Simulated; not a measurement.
## Pressure series in Mg2Ge

Consider Mg2Ge in the anti-fluorite structure (space group Fm-3m, No. 225; a = 6.367 Å).

Cell and atoms are relaxed at each pressure.

The values are results of Kohn–Sham DFT with the r2SCAN functional, run with PAW and 500 eV plane waves, no spin-orbit coupling, not measurements.

| pressure (GPa) | volume per atom (Å³/atom) |
|---|---|
| -2 | 22.361 |
| -1 | 21.915 |
| 0 | 21.510 |
| 0.3 | 21.394 |
| 0.7 | 21.247 |
| 1.5 | 20.968 |
| 3 | 20.485 |
| 5 | ? |
| 10 | 18.766 |

### Question
Fit the third-order Birch–Murnaghan form P(V) = (3B₀/2)[(V₀/V)^(7/3) − (V₀/V)^(5/3)]·[1 + (3/4)(B₀′ − 4)((V₀/V)^(2/3) − 1)] (squares taken in P) to the rows shown and predict the withheld row.

### Answer
Least squares on the printed values gives V₀ = 21.510 Å³/atom, B₀ = 55.7 GPa, B₀′ = 4.0; this predicts 19.918 Å³/atom, and the run gives 19.918 Å³/atom, in agreement.

Load acts through the strain it causes; cell and atoms are relaxed under it. Stability against distortions was not tested. Competing high-pressure phases were not computed.
